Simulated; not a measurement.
# Ni on the 1x1 (100) surface of rock-salt TiC (cut with top plane C + Ti), one in a 2x2 cell, started at the site 'hollow C-C-Ti-Ti'

Host crystal: rock-salt TiC, a metal or without a clear band gap (PBE).

All values below come from PBE (plane waves to 420 eV, PAW).

Model: 33-atom slab, 6.6 Å thick at the start under the adsorbate (thin: gaps and levels are the slab's own), 5x5x1 mesh, Fermi-Dirac 0.1 eV, dipole correction, 16 atoms held, the rest relaxed; symmetry of the start imposed; spin-polarised, no spin-orbit, no U, no dispersion correction. The starting moment vanished. At the end it is bonded to 2 C + 2 Ti. In PBE it is, or lies within 0.03 eV of, the lowest of the starts that converged.

```json
{
 "adsorption energy against an atom of fcc Ni, ferromagnetic": "1.44 eV",
 "work_function_of_the_top_face": "3.66 eV",
 "change_of_the_work_function": "-0.79 eV",
 "change_of_the_step_from_the_bottom_to_the_top_vacuum_level_against_the_clean_slab": "-0.78 eV",
 "energy_released_by_relaxation": "1.81 eV",
 "height of the binding atom over the mean of the host atoms within 0.3 Å of the top one": "2.823 bohr",
 "magnetic_moment_of_the_cell": "0.00 μB",
 "nearest_host_atoms_of_the_binding_atom": "C at 2.02 Å, C at 2.02 Å, Ti at 2.33 Å",
 "largest_move_of_a_host_atom": "0.15 Å",
 "cost": "about 40 core-minutes (a rough figure)"
}
```

A negative adsorption energy means that the adsorbate is more stable on the surface than in its reference.
